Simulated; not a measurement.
Cost and result by functional for the adsorption energy of N on the 1x1 (100) surface of rock-salt TiC (cut with top plane C + Ti), one in a 2x2 cell, started at the site 'bridge C-Ti (span 2.2 Å)', in the program (plane waves, PAW). Single points on the PBE structure, on one kind of machine; costs are rough ratios of the slab run's core time (references not counted) to the cheapest single point. r2SCAN's cost holds its higher cutoff (500 against 420 eV). Differences are taken against r2SCAN for comparison alone: no measured value is at hand, so the table doesn't rank accuracy.

Slab: 33 atoms, 6.6 Å thick at the start under the adsorbate (thin: gaps and levels are the slab's own); k 5x5x1, smearing 0.1 eV, dipole-corrected; 16 atoms held, the rest relaxed; start symmetry kept, larger cells not searched; no spin, no spin-orbit, no U, no dispersion correction. At the end it is bonded to C + 3 Ti. In PBE it is, or lies within 0.03 eV of, the lowest of the starts that converged. These notes are the PBE run's. Adsorption energies are against ½ N2(g). A negative adsorption energy means that the adsorbate is more stable on the surface than in its reference.

```tsv
functional	relative cost	adsorption energy (eV)	less r2SCAN (eV)
RPBE	1	0.19	0.19
r2SCAN	2	-0.01	0.00
PBE (the relaxed run's value)	–	-0.01	-0.01
```

The values span 0.20 eV, while the single points' costs differ by a factor of roughly 2. Differences are of unrounded values.

The program is a quantum-chemistry and plane-wave code.
